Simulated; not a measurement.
Subject: the reaction energy. Reaction: 1/2 H2 (gas) + H2O (gas) → H3O (Ama2). The sign is products less reactants.

H3O (Ama2), 8 atoms in the cell; this is a structure built by hand that this text hasn't matched to a measured one, k-point mesh 10×10×6 on the run's own vectors.
```yaml
crystal:
  lattice:
    - [0.00000, 2.88806, 2.91146]
    - [0.00000, -2.88806, 2.91146]
    - [4.05815, 0.00000, 0.00000]
  atoms:
    - { symbol: O, position: [0.42826, 0.01922, 0.75000] }
    - { symbol: H, position: [0.53450, 0.25553, 0.75000] }
    - { symbol: H, position: [0.50808, 0.87317, 0.94699] }
    - { symbol: H, position: [0.50808, 0.87317, 0.55301] }
    - { symbol: O, position: [0.01922, 0.42826, 0.25000] }
    - { symbol: H, position: [0.25553, 0.53450, 0.25000] }
    - { symbol: H, position: [0.87317, 0.50808, 0.44699] }
    - { symbol: H, position: [0.87317, 0.50808, 0.05301] }
```

An isolated H2 molecule (singlet) in a box of 11 × 11 × 13 Å.

An isolated H2O molecule (singlet) in a box of 11 × 13 × 13 Å.

Plane-wave PAW calculations with the program, its default PAW set, cutoff 420 eV, 500 eV for r2SCAN. The structures are at rest with PBE+D3(BJ); other levels are single points on them. Neutral cells; Fermi-Dirac smearing of at most 0.05 eV in the solids, energies taken to zero width. The lattices are those relaxed with PBE+D3(BJ), so at other levels the solids can be strained, which adds to the spread. A dispersion term (D3(BJ), or D4 for r2SCAN) was computed beside these levels and is taken off wherever the name lacks it. Nuclei at rest; no vibrational terms. The structures are the rest points that the relaxations reached, not proven lowest.

Problem. Estimate the value that PBE+D3(BJ) returns for this input.

Solution. 1.62 eV, for 1/2 H2 (gas) + H2O (gas) → H3O (Ama2).

Problem. What do the other levels give, and how wide is the spread?

Solution. 
| Level | value (eV) | less PBE+D3(BJ) |
|---|---|---|
| PBE | 1.76 | 0.14 |
| r2SCAN | 1.91 | 0.29 |

The levels span 0.29 eV, from PBE+D3(BJ) (1.62) to r2SCAN (1.91).
